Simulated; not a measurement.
The parent structure is W in the bcc (W type) structure (space group Im-3m, No. 229; relaxed with 0.1 eV smearing).

```xyz
1
Lattice="-1.5919 1.5919 1.5919 1.5919 -1.5919 1.5919 1.5919 1.5919 -1.5919" Properties=species:S:1:pos:R:3 pbc="T T T"
W      0.0000     0.0000     0.0000
```

Cartesian axes are those of the cell as printed.

The values are results of PBE/PAW, without spin-orbit coupling, not measurements.

It is then changed as follows: uniaxial strain ε_zz = +2.54 %, all other strain components held at zero, atoms relaxed at fixed cell.

### Question
Predict the stress tensor and what it implies for the stiffness.

### Answer
Stress of the strained cell less that of the base (GPa, compression positive):
```
   -4.7     0.0     0.0
    0.0    -4.7     0.0
    0.0     0.0   -11.9
```

Then −Δσ_ii/ε with ε = 0.0254 gives secant stiffness values (nonlinear terms included at this strain): C33 ≈ 467 GPa, C13 ≈ 187 GPa and C23 ≈ 187 GPa.

As a check, the harmonic strain energy −½ V₀ Δσ:ε is 15 meV/atom; the computed energy rise is 16 meV/atom.

Stability against distortions was not tested. All final runs are without spin polarisation.
